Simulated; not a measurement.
Convergence series on a (001) slab of GaAgS2 (cut from a parent of space group no. 122; 16 atoms in the cell)

```xyz
16
Lattice="5.3872 0.0000 0.0000 0.0000 5.3872 0.0000 0.0000 0.0000 23.4128" Properties=species:S:1:pos:R:3 pbc="T T T"
Ga     2.6936     0.0000     8.3446
Ga     2.6936     2.6936    16.4128
Ga     0.0000     2.6936    13.7234
Ga     0.0000     0.0000    11.0340
Ag     0.0000     2.6936     8.3446
Ag     0.0000     0.0000    16.4128
Ag     2.6936     0.0000    13.7234
Ag     2.6936     2.6936    11.0340
S      4.0404     4.0803     9.6893
S      1.3468     1.3069     9.6893
S      4.0006     1.3468     7.0000
S      1.3867     4.0404     7.0000
S      1.3468     1.3867    15.0681
S      4.0404     4.0006    15.0681
S      1.3069     4.0404    12.3787
S      4.0803     1.3468    12.3787
```

Method: PBE, PAW files (plane waves).

The starting cell was generated: these elements placed on a structure prototype, without a prior relaxation; it need not be a known phase or ordering of this composition. The slab is cut from that crystal, and its faces are unrelaxed. Its lattice was rescaled in the plane by a random factor within 2.5 % of one. Spin polarisation is off, though cut faces can carry moments; the slab shows no gap. The two faces of this cut differ, and no dipole correction was used. In the base run, forces exceed 1 eV/Å. Without a gap this mesh is coarse (it stands for a supercell whose shortest in-plane vector is 16 Å).

Held fixed: kpoints.mp_grid.grid = 3 3 1; hamiltonian.xc = pbe; hamiltonian.pseudopotentials = {kind: paw} (the program's default PAW files); scf.occupations.method = fermi_dirac; scf.occupations.width = 0.1 eV.

ΔF is the free energy per atom less that of the last row (840 eV).

```json
[
 {"basis.ecutwfc": "170 eV", "ΔF (meV/atom)": "10767.3", "largest force (eV/Å)": "2.075", "plane waves": "3421", "iterations": "15"},
 {"basis.ecutwfc": "210 eV", "ΔF (meV/atom)": "2624.8", "largest force (eV/Å)": "1.708", "plane waves": "4711", "iterations": "15"},
 {"basis.ecutwfc": "250 eV", "ΔF (meV/atom)": "543.2", "largest force (eV/Å)": "1.725", "plane waves": "6037", "iterations": "13"},
 {"basis.ecutwfc": "295 eV", "ΔF (meV/atom)": "66.2", "largest force (eV/Å)": "1.732", "plane waves": "7841", "iterations": "13"},
 {"basis.ecutwfc": "335 eV", "ΔF (meV/atom)": "8.6", "largest force (eV/Å)": "1.724", "plane waves": "9401", "iterations": "13"},
 {"basis.ecutwfc": "380 eV", "ΔF (meV/atom)": "2.6", "largest force (eV/Å)": "1.720", "plane waves": "11427", "iterations": "13"},
 {"basis.ecutwfc": "420 eV", "ΔF (meV/atom)": "1.63", "largest force (eV/Å)": "1.719", "plane waves": "13203", "iterations": "13"},
 {"basis.ecutwfc": "485 eV", "ΔF (meV/atom)": "0.49", "largest force (eV/Å)": "1.718", "plane waves": "16513", "iterations": "13"},
 {"basis.ecutwfc": "545 eV", "ΔF (meV/atom)": "0.18", "largest force (eV/Å)": "1.718", "plane waves": "19589", "iterations": "13"},
 {"basis.ecutwfc": "630 eV", "ΔF (meV/atom)": "0.09", "largest force (eV/Å)": "1.718", "plane waves": "24343", "iterations": "13"},
 {"basis.ecutwfc": "735 eV", "ΔF (meV/atom)": "0.04", "largest force (eV/Å)": "1.718", "plane waves": "30667", "iterations": "13"},
 {"basis.ecutwfc": "840 eV", "ΔF (meV/atom)": "0.00", "largest force (eV/Å)": "1.718", "plane waves": "37595", "iterations": "13"}
]
```

Energy within 10 meV/atom of the last row: from basis.ecutwfc = 335 eV on; the one before it is off by 66 meV/atom.

Keys are those of the program.
